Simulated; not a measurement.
The reference is FeCo in the CsCl type structure (space group Pm-3m, No. 221; a = 2.837 Å; ferromagnetic; relaxed with 0.1 eV smearing).

Calculations: r2SCAN (PAW, no spin-orbit coupling).

Before the change:

The largest site moment is 3.08 μB and the magnetic state is ferromagnetic. The band gap is zero and the pressure is 0.0 GPa.

Modification: an isotropic linear strain of −1.47 %, atoms relaxed at fixed cell.

**Question.** Predict the new energy relative to the base, largest site moment, magnetic state, band gap and pressure.

**Answer.** The energy rises by 15 meV/atom; the largest site moment shrinks by 0.056 μB to 3.03 μB; the magnetic state is still ferromagnetic; the band gap stays zero; the pressure goes from zero to 9.8 GPa.

Other magnetic orders, which the real material may have, were not ruled out. No phonon test of stability was made.
